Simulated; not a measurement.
Data:

End structure of the (100) surface of rock-salt TaC, W on all Ta sites of the second plane (bottom of the slab: a bare face, its two planes held):

```yaml
crystal:
  lattice:
    - [3.16473, 0.00000, 0.00000]
    - [0.00000, 3.16473, 0.00000]
    - [0.00000, 0.00000, 27.50000]
  atoms:
    - { symbol: C, position: [0.00000, 0.00000, 0.29831] }
    - { symbol: Ta, position: [0.50000, 0.50000, 0.29831] }
    - { symbol: C, position: [0.50000, 0.50000, 0.37968] }
    - { symbol: Ta, position: [0.00000, 0.00000, 0.37968] }
    - { symbol: C, position: [0.00000, 0.00000, 0.46153] }
    - { symbol: Ta, position: [0.50000, 0.50000, 0.46007] }
    - { symbol: C, position: [0.50000, 0.50000, 0.54060] }
    - { symbol: Ta, position: [0.00000, 0.00000, 0.54335] }
    - { symbol: C, position: [0.00000, 0.00000, 0.62351] }
    - { symbol: W, position: [0.50000, 0.50000, 0.61998] }
    - { symbol: C, position: [0.50000, 0.50000, 0.70521] }
    - { symbol: Ta, position: [0.00000, 0.00000, 0.69777] }
```

Model: 12-atom slab, 11.1 Å thick at the start, 12x12x1 mesh, Fermi-Dirac 0.1 eV, dipole correction, single point; on the structure that PBE left under its start's symmetry; no spin, no spin-orbit, no U. In PBE it lies 0.02 eV a 1x1 cell over the lowest computed structure of the same composition (W on all Ta sites of the top plane).

Q: What is the computed work function of the top face (r2SCAN, at the PBE geometry)?

A: 3.87 eV
